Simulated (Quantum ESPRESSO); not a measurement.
Worked example: dielectric-response calculation of SiC (F-43m, 2 atoms in the cell) in Quantum ESPRESSO.

Computed with LDA (PZ), PSlibrary ultrasoft (LDA, no semicore states) pseudopotentials (plane waves; Quantum ESPRESSO).

```
SiC
1.0
    0.00000     2.19090     2.19090
    2.19090     0.00000     2.19090
    2.19090     2.19090     0.00000
Si C
1 1
Direct
  0.00000   0.00000   0.00000
  0.25000   0.25000   0.25000
```

Reference input (self-consistent single point, DFT, LDA (PZ), plane waves, PSlibrary ultrasoft (LDA, no semicore states) pseudopotentials): ecutwfc = 50 Ry; ecutrho = 450 Ry; occupations = smearing; smearing = fd; degauss = 0.0036749 Ry; potentials = {Si: Si.pz-n-rrkjus_psl.1.0.0.UPF, C: C.pz-n-rrkjus_psl.1.0.0.UPF}; K_POINTS = automatic 10 10 10 0 0 0; conv_thr = 1e-08 Ry; mixing_beta = 0.7. This run's input differs from it in these lines:

```diff
@@ -11,7 +11,6 @@
  ntyp = 2,
- ecutwfc = 50,
- ecutrho = 450,
- occupations = 'smearing',
- smearing = 'fd',
- degauss = 0.0036749,
+ ecutwfc = 30,
+ ecutrho = 270,
+ occupations = 'fixed',
+ nbnd = 12,
 /
```

Step 2 (ph.x):

```fortran
phonons at the zone centre
&INPUTPH
 outdir = './work',
 tr2_ph = 1.0d-14,
 trans = .false.,
 epsil = .true.,
 zeu = .true.,
/
0.0 0.0 0.0
```

Output (repeated stretches shortened):

Output of step 1:

```
     Self-consistent Calculation

     iteration #  1     ecut=    30.00 Ry     beta= 0.70

     total energy              =     -23.65155399 Ry
     estimated scf accuracy    <       0.43818773 Ry

     iteration #  2     ecut=    30.00 Ry     beta= 0.70

     total energy              =     -23.77530615 Ry
     estimated scf accuracy    <       0.20576238 Ry

     iteration #  3     ecut=    30.00 Ry     beta= 0.70

     total energy              =     -23.81448020 Ry
     estimated scf accuracy    <       0.00113053 Ry

   [... 2 blocks of this kind left out ...]

     iteration #  6     ecut=    30.00 Ry     beta= 0.70

     total energy              =     -23.81489090 Ry
     estimated scf accuracy    <       0.00000001 Ry

     iteration #  7     ecut=    30.00 Ry     beta= 0.70
     End of self-consistent calculation

     highest occupied, lowest unoccupied level (ev):     9.0376   10.3562

!    total energy              =     -23.81489090 Ry
     estimated scf accuracy    <          3.3E-09 Ry

     convergence has been achieved in   7 iterations

     Forces acting on atoms (cartesian axes, Ry/au):

     atom    1 type  1   force =     0.00000000   -0.00000000    0.00000000
     atom    2 type  2   force =     0.00000000    0.00000000    0.00000000

     Total force =     0.000000     Total SCF correction =     0.000000

          total   stress  (Ry/bohr**3)                   (kbar)     P=     -109.22
  -0.00074243  -0.00000000  -0.00000000         -109.22       -0.00       -0.00
  -0.00000000  -0.00074243   0.00000000           -0.00     -109.22        0.00
  -0.00000000   0.00000000  -0.00074243           -0.00        0.00     -109.22

   JOB DONE.
```

Output of step 2:

```
     Reading xml data from directory:

     ./work/pwscf.save/

     G-vector sticks info
     --------------------
     sticks:   dense  smooth     PW     G-vecs:    dense   smooth      PW
     Sum         649     283     97                10777     3143     645

     Reading collected, re-writing distributed wavefunctions in ./work/

     Number and degeneracy of irreps per q-point
       N         xq(1)         xq(2)         xq(3)   N irreps
       1   0.000000000   0.000000000   0.000000000       2
        3   3

     Calculation of q =    0.0000000   0.0000000   0.0000000

     phonons at the zone centre

     bravais-lattice index     =            0
     lattice parameter (alat)  =       5.8551  a.u.
     unit-cell volume          =     141.9366 (a.u.)^3
     number of atoms/cell      =            2
     number of atomic types    =            2
     kinetic-energy cut-off    =      30.0000  Ry
     charge density cut-off    =     270.0000  Ry
     convergence threshold     =      1.0E-14
     beta                      =       0.7000
     number of iterations used =            4
     Exchange-correlation= PZ
                           (   1   1   0   0   0   0   0)

     crystal axes: (cart. coord. in units of alat)
               a(1) = (  0.0000  0.7071  0.7071 )
               a(2) = (  0.7071  0.0000  0.7071 )
               a(3) = (  0.7071  0.7071  0.0000 )

     reciprocal axes: (cart. coord. in units 2 pi/alat)
               b(1) = ( -0.7071  0.7071  0.7071 )
               b(2) = (  0.7071 -0.7071  0.7071 )
               b(3) = (  0.7071  0.7071 -0.7071 )

     Atoms inside the unit cell:

     Cartesian axes

     site n.  atom      mass           positions (alat units)
        1  Si     28.0850   tau(    1) = (    0.00000    0.00000    0.00000  )
        2  C      12.0110   tau(    2) = (    0.35355    0.35355    0.35355  )

     25 Sym.Ops. (with q -> -q+G )

     G cutoff =  234.4644  (  10777 G-vectors)     FFT grid: ( 32, 32, 32)
     number of k points=    47
                       cart. coord. in units 2pi/alat
        k(    1) = (   0.0000000   0.0000000   0.0000000), wk =   0.0020000
        k(    2) = (   0.0707107   0.0707107  -0.0707107), wk =   0.0160000
        k(    3) = (   0.1414214   0.1414214  -0.1414214), wk =   0.0160000
   [... 44 lines left out ...]

     ./Si.pz-n-rrkjus_psl.1.0.0.UPF
     Pseudo is Ultrasoft + core correction, Zval =  4.0
     Using radial grid of 1141 points,  6 beta functions with:
     Q(r) pseudized with 0 coefficients

     ./C.pz-n-rrkjus_psl.1.0.0.UPF
     Pseudo is Ultrasoft + core correction, Zval =  4.0
     Using radial grid of 1073 points,  4 beta functions with:
     Q(r) pseudized with 0 coefficients

     Mode symmetry, T_d (-43m)  point group:

     Electric field:
     Dielectric constant
     Born effective charges as d Force / d E

     Atomic displacements:
     There are    2 irreducible representations

     Representation     1      3 modes -  To be done

     Representation     2      3 modes -  To be done

     Electric Fields Calculation

      iter #   1   av.it.:   6.1
      thresh= 1.000E-02 alpha_mix =  0.700 |ddv_scf|^2 =  1.286E-07

      iter #   2   av.it.:  11.0
      thresh= 3.586E-05 alpha_mix =  0.700 |ddv_scf|^2 =  5.656E-06

   [... 5 blocks of this kind left out ...]

      iter #   8   av.it.:   9.0
      thresh= 2.034E-08 alpha_mix =  0.700 |ddv_scf|^2 =  4.320E-16

     End of electric fields calculation

          Dielectric constant in cartesian axis

          (       7.078217481      -0.000000000      -0.000000000 )
          (      -0.000000000       7.078217481       0.000000000 )
          (       0.000000000       0.000000000       7.078217481 )

          Effective charges (d Force / dE) in cartesian axis without acoustic sum rule applied (asr)

           atom    1  Si    Mean Z*:        2.70592
      Ex  (        2.70592        0.00000        0.00000 )
      Ey  (        0.00000        2.70592        0.00000 )
      Ez  (        0.00000        0.00000        2.70592 )
           atom    2  C     Mean Z*:       -2.70843
      Ex  (       -2.70843       -0.00000       -0.00000 )
      Ey  (       -0.00000       -2.70843       -0.00000 )
      Ez  (       -0.00000        0.00000       -2.70843 )

          Effective charges Sum: Mean:       -0.00251
             -0.00251       -0.00000       -0.00000
             -0.00000       -0.00251        0.00000
             -0.00000       -0.00000       -0.00251

          Effective charges (d Force / dE) in cartesian axis with asr applied:
           atom    1  Si    Mean Z*:        2.70718
      E*x (        2.70718        0.00000        0.00000 )
      E*y (        0.00000        2.70718        0.00000 )
      E*z (        0.00000       -0.00000        2.70718 )
           atom    2  C     Mean Z*:       -2.70718
      E*x (       -2.70718       -0.00000       -0.00000 )
      E*y (       -0.00000       -2.70718       -0.00000 )
      E*z (       -0.00000        0.00000       -2.70718 )
   JOB DONE.
```

The run converged in 7 iterations. 

Summary of the result:
```
Quantity                                                                                            Result
----------------------------------------------------------------------------------------  ----------------
Free energy E − TS                                                                            -324.0181 eV
Top of the valence band (on the code's own zero)                                                   9.04 eV
Gap on the k-point mesh                                                                            1.32 eV
Pressure                                                                                        -10.92 GPa
ε∞ at this k-point mesh, which may be far from converged in small-gap cells (xx, yy, zz)  7.08, 7.08, 7.08
Born charges at this mesh (mean of the diagonal, e)                                       Si 2.71, C -2.71
```

The starting cell has typed, rounded lattice constants, without a prior relaxation at this level. Its lattice was rescaled by up to half a per cent. The pressure is also not converged at the 30 Ry cutoff: the reference input at 50 Ry gives -7.25 GPa for the same cell.
